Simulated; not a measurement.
Co on a Ag site (middle of the slab) in a 3x3 cell of the 1x1 (111) surface of fcc Ag

Calculation: PBE (plane waves to 420 eV, PAW).

Model: 36-atom slab, 7.1 Å thick at the start (thin: gaps and levels are the slab's own), 4x4x1 mesh, Fermi-Dirac 0.1 eV, dipole correction, 9 atoms held, the rest relaxed; symmetry of the start imposed; spin-polarised, no spin-orbit, no U.

The formation energy against fcc Ag, hcp Co, ferromagnetic is 1.45 eV, the work function of the top face is 4.44 eV and the change of the work function comes out as -0.001 eV. The change of the step from the bottom to the top vacuum level, against the clean slab comes out as 0.007 eV. The energy released by relaxation comes out as 0.064 eV, the magnetic moment of the cell comes out as 1.86 μB and the largest move of a host atom is 0.08 Å.
